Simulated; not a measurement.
# Ag: response to strain

Consider Ag in the hcp (Mg type) structure (space group P6_3/mmc, No. 194; a = 2.8601 Å, c = 4.7119 Å; relaxed with 0.1 eV smearing). Axes: x lies along a and z along c of the hexagonal cell.

Strains are applied to the cell and any free atomic positions relax; under biaxial strain the out-of-plane vector relaxes too.

Method: PBEsol/PAW, spin-orbit coupling left out, earlier PAW set.

Notes on the quantities. energy relative to the base: free energy F; pressure: mean of the normal stresses, compression positive.

| change | shortest interatomic distance | energy relative to the base | pressure | space group |
|---|---|---|---|---|
| base | 2.860 Å | 0 meV/atom | 0.0 GPa | P6_3/mmc (No. 194) |
| biaxial strain −4.38 %, plane normal [001], relaxed out of plane | 2.735 Å | – | 8.8 GPa | P6_3/mmc (No. 194) |
| biaxial strain −1.95 %, plane normal [001], relaxed out of plane | 2.804 Å | – | 3.1 GPa | P6_3/mmc (No. 194) |
| isotropic strain −5.71 % | 2.697 Å | +0.238 eV/atom | 34.2 GPa | P6_3/mmc (No. 194) |
| isotropic strain −5.69 % | 2.697 Å | +0.236 eV/atom | 34.0 GPa | P6_3/mmc (No. 194) |
| isotropic strain −5.34 % | 2.707 Å | +0.204 eV/atom | 30.9 GPa | P6_3/mmc (No. 194) |
| isotropic strain −1.53 % | 2.816 Å | … | 6.2 GPa | P6_3/mmc (No. 194) |
| isotropic strain −0.53 % | 2.845 Å | +1.6 meV/atom | 2.0 GPa | P6_3/mmc (No. 194) |
| uniaxial strain ε_xx = −1.07 % | … | +1.0 meV/atom | 1.3 GPa | Cmcm (No. 63) |
| uniaxial strain ε_yy = −3.03 % | 2.795 Å | +8.7 meV/atom | 4.1 GPa | Cmcm (No. 63) |

Some entries are withheld; estimate them.


- isotropic strain −1.53 %, energy relative to the base: +14 meV/atom
- uniaxial strain ε_xx = −1.07 %, shortest interatomic distance: 2.830 Å

Whether these cells are dynamically stable was not tested. This is not the structure that Ag has at room temperature and ambient pressure.
